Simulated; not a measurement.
Subject: the energy of one form of AlRu over another. The value is E(A) − E(B), in meV per atom.

A: AlRu (Cmcm), 4 atoms in the cell; this is a structure built by hand that this text hasn't matched to a measured one; spin state with PBE: run without spin, k-point mesh 16×12×16 on the run's own vectors.
```xyz
4
Lattice="2.9868 0.0000 0.0000 0.0000 0.0000 -4.1240 -1.4934 4.5827 0.0000" Properties=species:S:1:pos:R:3 pbc="T T T"
Al     0.0000     3.7299    -1.0310
Ru     0.0000     1.2469    -1.0310
Al     1.4934     0.8528    -3.0930
Ru     1.4934     3.3358    -3.0930
```

B: AlRu (CsCl type, Pm-3m), 2 atoms in the cell; spin state with PBE: run without spin, k-point mesh 16×16×16 on the run's own vectors.
```
AlRu
1.0
    3.00462     0.00000     0.00000
    0.00000     3.00462     0.00000
    0.00000     0.00000     3.00462
Ru Al
1 1
Direct
  0.00000   0.00000   0.00000
  0.50000   0.50000   0.50000
```

All numbers come from an electronic-structure code, plane waves with PAW, the program's default PAW set, cutoff 420 eV, 500 eV for r2SCAN. The structures are at rest with PBE; other levels are single points on them. Neutral cells; Fermi-Dirac smearing of at most 0.10 eV in the solids, energies taken to zero width. The lattices are those relaxed with PBE, so at other levels the solids can be strained, which adds to the spread. A dispersion term (D3(BJ), or D4 for r2SCAN) was computed beside these levels and is taken off wherever the name lacks it. Static lattices, no vibrational contributions. No phonons were computed, so the higher form may be unstable once its symmetry is let go.

Problem. Predict the value from r2SCAN.

Solution. 215 meV/atom for A less B, so AlRu (CsCl type, Pm-3m) (B) lies lower.

Problem. What do the other levels give, and how wide is the spread?

Solution. 
```csv
Method,value (meV/atom),less r2SCAN
PBE,204,-11
```

The levels span 11 meV/atom, from PBE (204) to r2SCAN (215).
